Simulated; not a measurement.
Start from SnO in the litharge type structure (space group P4/nmm, No. 129).

```
SnO
1.0
    3.83710     0.00000     0.00000
    0.00000     3.83710     0.00000
    0.00000     0.00000     4.75861
Sn O
2 2
Direct
  0.50000   0.00000   0.24344
  0.00000   0.50000   0.75656
  0.00000   0.00000   0.00000
  0.50000   0.50000   0.00000
```

Cartesian axes are those of the cell as printed.

Level of theory: PBE-D3(BJ), PAW, cutoff 420 eV, without spin-orbit coupling.

One change was made to it. The atoms were then relaxed, and under biaxial strain the cell's height along the plane normal too; otherwise the strained cell was held fixed. Results:

```tsv
quantity	base	after
volume per atom	17.52 Å³	17.35 Å³
pressure	0.0 GPa	0.8 GPa
space group	P4/nmm (No. 129)	P4/nmm (No. 129)
band gap	zero	zero
```

Which change produced these results?
A) tensor shear ε_yz = +1.38 %
B) isotropic strain +1.97 %
C) uniaxial strain ε_yy = +4.26 %
D) biaxial strain −0.38 %, plane normal [001]
E) biaxial strain −0.73 %, plane normal [001]

E, biaxial strain −0.73 %, plane normal [001]. For comparison, the pressure in the other runs: isotropic strain +1.97 % gives -2.6 GPa; uniaxial strain ε_yy = +4.26 % gives -2.4 GPa; tensor shear ε_yz = +1.38 % gives 0.0 GPa; biaxial strain −0.38 %, plane normal [001] gives 0.4 GPa.

No symmetry-breaking start was tried, so stability is untested. The zero gap belongs to this level of theory: real SnO is a semiconductor with a small indirect gap, which PBE closes here.
